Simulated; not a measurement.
The parent structure is Bi$_{2}$Te$_{3}$ in the Bi2Te3 type structure (space group R-3m, No. 166; a = 4.387 Å, c = 30.286 Å (hexagonal axes)).

One thing is altered: a free-standing slab of 1 layer (5 atoms, 5 a layer) is cut normal to the stacking axis, with 15 Å of vacuum and the in-plane cell relaxed.

Calculations: DFT with PBE-D3(BJ), PAW potentials and a 420 eV plane-wave cutoff, no SOC.

**Question.** Give the band edges at the high-symmetry points of the new zone, measured from its valence-band maximum.

**Answer.** 
| point | valence edge (eV) | conduction edge (eV) |
|---|---|---|
| Γ | -0.28 | 1.06 |
| M | -0.52 | 1.54 |
| K | -0.45 | 1.92 |

The gap is 1.06 eV, indirect, K–Γ (83 % along) → Γ.

Spin-orbit coupling, missing from the scalar runs, can matter with Bi and Te. No phonon test of stability was made. Labels are those of the standard path for the cell's own space group.
